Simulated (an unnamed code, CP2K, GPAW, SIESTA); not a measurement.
**One structure in several programs: BaP3 (P1, 8 atoms in the cell)**

Self-consistent single point.

```xyz
8
Lattice="5.9000 -3.8669 0.0000 5.9000 3.8669 0.0000 -1.8311 0.0000 4.4237" Properties=species:S:1:pos:R:3 pbc="T T T"
Ba     8.4847    -0.0170     3.0319
Ba     1.4965     0.0436     1.3557
P      5.1480    -0.0091     4.2421
P      4.7215     0.0338     0.1417
P      4.4221     1.7841     1.3714
P      5.6244    -1.8020     3.2207
P      5.5936     1.8030     3.0841
P      4.3848    -1.8365     1.2471
```

Shared settings, as the unnamed code writes them: kpoints.mp_grid.grid = 3 3 4; scf.occupations.method = fixed. Potentials and cutoffs stand in the table.

```csv
code,model,pressure (GPa),largest force (eV/Å),gap on the mesh (eV),cutoff
SIESTA,"LDA PW92, numerical atomic orbitals TZP, PseudoDojo LDA standard norm-conserving potentials (rewritten from UPF to PSML)",-1.42,1.834,1.260,grid 300 Ry
GPAW,"LDA (Perdew-Wang 92), GPAW PAW datasets LDA (gpaw-data 1.0.1)",-2.23,1.591,0.600,550 eV
unnamed code,"LDA (PW92), PAW files made with PBE",-2.69,1.554,0.638,30.9 Ry
CP2K,"LDA (Pade form), GPW, DZVP-MOLOPT-SR-GTH basis, GTH-PADE potentials (GTH_POTENTIALS)",-1.87,1.562,0.622,grid 500 Ry
```

Size of the force on each atom (eV/Å): Sizes of forces hide their directions.

```csv
code,Ba1,Ba2,P3,P4,P5,P6,P7,P8
SIESTA,0.251,0.359,1.116,0.817,1.834,1.219,1.669,0.539
GPAW,0.075,0.225,0.962,0.669,1.591,1.254,1.419,0.641
unnamed code,0.065,0.214,0.929,0.657,1.554,1.245,1.380,0.644
CP2K,0.134,0.263,0.960,0.678,1.562,1.263,1.396,0.670
```

Gaps are read on the mesh.

The spread over the programs that give each value: pressure within 1.27 GPa; largest force within 0.280 eV/Å; gap on the mesh within 0.660 eV.

SIESTA and CP2K use small atom-centred bases, whose incompleteness enters pressures, forces and empty levels differently from a plane-wave cutoff. The unnamed code's pressure is given at a fixed set of plane waves, as the other plane-wave codes print theirs. In the pressure, SIESTA (by 1.04) lies more than 1 GPa from the median of the plane-wave programs. In the gap, SIESTA (by 0.641) lies more than 0.12 eV from the median of the plane-wave programs. In the force vectors, SIESTA (by 0.276) lies more than 0.08 eV/Å from the median of the plane-wave programs.

The starting cell comes from a database of computed structures (which also holds hypothetical and non-ambient phases and stackings), without a prior relaxation at this level. Its atoms were displaced at random from the sites of space group no. 12.

Keys are those of the unnamed code.
